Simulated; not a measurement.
Band offset of AlP/BeTe (110) on AlP by the potential line-up, from a (110) superlattice of 10 layers of AlP and 4 of BeTe (both in the zinc blende type), in-plane lattice that of AlP; the cell holds Al10P10Be4Te4. Offsets are the edge of BeTe less that of AlP.

Levels used, each named beside its values: PBE (plane waves to 420 eV, PAW); HSE06 (plane waves to 420 eV, PAW). Geometries and values that name no level are of the first. No spin–orbit coupling; with elements this heavy it can move edges by tenths of an eV. Its k-point mesh 6×5×1, Fermi–Dirac width 0.01 eV. HSE06 ran on meshes of its own (5×4×5); its edges and gaps are taken over the mesh and over extra points off it, mostly where PBE has its edges.

```
quantity (eV)                                          AlP   BeTe
---------------------------------------------------  -----  -----
valence edge over the bulk's mean potential (HSE06)  2.187  0.922
conduction edge over the same (HSE06)                4.504  3.166
```

In the superlattice the mean electrostatic potential energy in BeTe lies +1.908 eV against that in AlP (PBE).

Work out the offsets and the type of alignment.

Valence: 0.922 − (2.187) + (+1.908) = +0.64 eV. Conduction: 3.166 − (4.504) + (+1.908) = +0.57 eV. The junction is type II (staggered).
